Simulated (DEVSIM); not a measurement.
Structure: Ru/SiO2/p-InP capacitor, at 300 K.

```tsv
layer (left to right)	material	thickness (nm)	Na (cm⁻³)
1	SiO2	33.0	-
2	InP	590	1.1e18
```

Metal gate on the left, work function 4.7 eV. Fixed charge at the semiconductor interface 0 cm⁻² (in units of +e); no interface traps.

Constants are typed, rounded textbook-type inputs, not results; the design itself was drawn at random and stands for no fabricated device. Values at 300 K.

```csv
parameter,SiO2,InP
gap (eV),9,1.344
affinity (eV),0.9,4.38
permittivity,3.9,12.5
Nc (cm⁻³),-,5.7e17
Nv (cm⁻³),-,1.1e19
```

Simulated with DEVSIM: 1D Poisson equation in equilibrium, Boltzmann statistics, complete ionisation; no quantum confinement or tunnelling. Metal contacts follow the ideal Schottky-Mott rule: no Fermi-level pinning, no interface dipoles.

The SiO2 thickness was swept, all else fixed.

```csv
SiO2 thickness (μm),minimum of the low-frequency capacitance (μF/cm²),capacitance of the dielectric stack (μF/cm²)
0.013,0.142,0.266
0.018,0.117,0.192
0.023,0.1000,0.150
0.028,0.0872,0.123
0.033,0.0773,0.105
0.04,0.0667,0.0863
```

From the first row to the last the minimum of the low-frequency capacitance goes from 0.142 to 0.0667. From the first row to the last the capacitance of the dielectric stack goes from 0.266 to 0.0863.
